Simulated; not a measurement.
Consider BeTe in the zinc blende structure (space group F-43m, No. 216; a = 5.6569 Å).

The change: cell and atoms relaxed at a pressure of 50 GPa.

Levels (PAW): r2SCAN (500 eV, no SOC); HSE06+SOC (420 eV, noncollinear with spin-orbit coupling).

The geometry is relaxed with r2SCAN.

| Quantity | Value |
|---|---|
| r2SCAN band gap | 1.11 eV |
| r2SCAN valence-band top at Γ | 0.00, 0.00, 0.00 eV |

Problem. How does going to HSE06+SOC change the band gap and valence-band top at Γ?

Solution. The band gap decreases by 0.06 eV, from 1.11 eV to 1.05 eV; the valence-band top at Γ (three highest Kramers pairs, from the VBM) goes from 0.00, 0.00, 0.00 eV to 0.00, 0.00, -1.12 eV. The threefold valence maximum splits by Δso ≈ 1.12 eV.

Single points use the geometry relaxed with r2SCAN. Their cutoffs differ, which shifts pressures a little. The hybrid gap comes from the SCF mesh plus the semilocal run's edge points and a few special points and is an upper bound. Differences between runs with and without spin-orbit coupling are approximate. Spin-orbit coupling, missing from the scalar runs, can matter with Te. Load acts through the strain it causes; cell and atoms are relaxed under it. No phonon test of stability was made. Competing high-pressure phases were not computed.
